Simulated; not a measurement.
# Convergence test for a (001) slab of SiNi (cut from a parent of space group no. 62; 8 atoms in the cell)

```
NiSi
1.0
    3.32130     0.00000     0.00000
    0.00000     5.14154     0.00000
    0.00000     0.00000    16.65270
Si Ni
4 4
Direct
  0.73537   0.81944   0.53039
  0.25542   0.17288   0.47395
  0.23350   0.66338   0.35556
  0.74259   0.31783   0.64301
  0.27286   0.50948   0.56056
  0.74715   0.49719   0.43585
  0.74193   0.00609   0.39478
  0.27119   0.01372   0.60590
```

Method: PBE (plane waves, PAW).

The starting cell comes from a database of computed structures (which also holds hypothetical and non-ambient phases and stackings), without a prior relaxation at this level. The slab is cut from that crystal, and its faces are unrelaxed. Its atoms were displaced at random. Spin polarisation is off. In the base run, forces exceed 1 eV/Å.

Held fixed: kpoints.mp_grid.grid = 10 7 1; hamiltonian.xc = pbe; hamiltonian.pseudopotentials = {kind: paw} (the program's default PAW files); scf.occupations.method = cold; scf.occupations.width = 0.272 eV.

ΔF is the free energy per atom less that of the last row (28.0).

```csv
vacuum between outermost atoms (Å),ΔF (meV/atom),largest force (eV/Å),plane waves,iterations
3.0,-78.9,1.120,2597,10
4.0,-11.6,1.131,2939,11
5.0,-0.19,1.133,3279,11
6.0,0.75,1.127,3595,11
8.0,0.19,1.123,4249,10
10.0,0.02,1.123,4959,10
11.9,0.00,1.123,5601,10
12.0,0.00,1.123,5619,10
15.0,0.00,1.123,6609,10
18.0,0.00,1.123,7611,10
22.0,0.00,1.123,8967,11
28.0,0.00,1.123,10959,11
```

Energy within 0.5 meV/atom of the last row: from vacuum between outermost atoms (Å) = 8.0 on; the one before it is off by 0.75 meV/atom.

Keys are those of the program.
